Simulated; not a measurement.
Consider a 28-atom cell of Zn(Ga,Al)2O4 started in the spinel structure, site fractions Ga 0.125, Al 0.875, short-range order -0.14 in the first shell of the mixed sites (0 is random, a negative value favours unlike neighbours), space group P2/m at the end, an ordered arrangement that its symmetry holds. Its start:

```yaml
crystal:
  lattice:
    - [0.00000, -4.09781, -4.09781]
    - [-0.00861, -4.10639, 4.10639]
    - [-8.20355, -0.00861, 0.00861]
  atoms:
    - { symbol: Zn, position: [0.00000, 0.50237, 0.75251] }
    - { symbol: Zn, position: [0.50000, 0.00051, 0.24880] }
    - { symbol: Zn, position: [0.50000, 0.49949, 0.00120] }
    - { symbol: Zn, position: [0.00000, 0.99763, 0.49749] }
    - { symbol: Al, position: [0.75046, 0.49575, 0.37297] }
    - { symbol: Al, position: [0.24954, 0.00425, 0.87703] }
    - { symbol: Al, position: [0.00000, 0.25000, 0.12500] }
    - { symbol: Ga, position: [0.50000, 0.75000, 0.62500] }
    - { symbol: Al, position: [0.00000, 0.75000, 0.12500] }
    - { symbol: Al, position: [0.50000, 0.25000, 0.62500] }
    - { symbol: Al, position: [0.24954, 0.49575, 0.37297] }
    - { symbol: Al, position: [0.75046, 0.00425, 0.87703] }
    - { symbol: O, position: [0.78038, 0.49952, 0.13897] }
    - { symbol: O, position: [0.27402, 0.00777, 0.64201] }
    - { symbol: O, position: [0.27402, 0.49223, 0.60799] }
    - { symbol: O, position: [0.78038, 0.00048, 0.11103] }
    - { symbol: O, position: [0.50000, 0.22408, 0.86074] }
    - { symbol: O, position: [0.00000, 0.71885, 0.36030] }
    - { symbol: O, position: [0.00000, 0.22303, 0.89138] }
    - { symbol: O, position: [0.50000, 0.71477, 0.38114] }
    - { symbol: O, position: [0.21962, 0.49952, 0.13897] }
    - { symbol: O, position: [0.72598, 0.00777, 0.64201] }
    - { symbol: O, position: [0.72598, 0.49223, 0.60799] }
    - { symbol: O, position: [0.21962, 0.00048, 0.11103] }
    - { symbol: O, position: [0.50000, 0.78523, 0.86886] }
    - { symbol: O, position: [0.00000, 0.27697, 0.35862] }
    - { symbol: O, position: [0.00000, 0.78115, 0.88970] }
    - { symbol: O, position: [0.50000, 0.27592, 0.38926] }
```

Levels used, each named beside its values: PBE (plane waves to 420 eV, PAW); HSE06 (plane waves to 420 eV, PAW). Geometries and values that name no level are of the first. Spin–orbit coupling is left out; PBE gaps are too small against experiment. Its k-point mesh 4×4×3, Fermi–Dirac width 0.01 eV. HSE06 ran on meshes of its own (3×3×2); its edges and gaps are taken over the mesh and over extra points off it, mostly where PBE has its edges.

Q: Predict the alloy's volume, bond lengths and gap.

A: 
- volume per atom = 9.87 Å³
- Al–O bonds = 1.935 Å on average, from 1.926 to 1.944 (42)
- O–Zn bonds = 1.976 Å on average, from 1.974 to 1.978 (16)
- Ga–O bonds = 2.005 Å on average, from 2.000 to 2.014 (6)
- PBE gap over the mesh and listed points off it = 3.62 eV
- HSE06 gap (3×3×2 mesh) = 5.44 eV
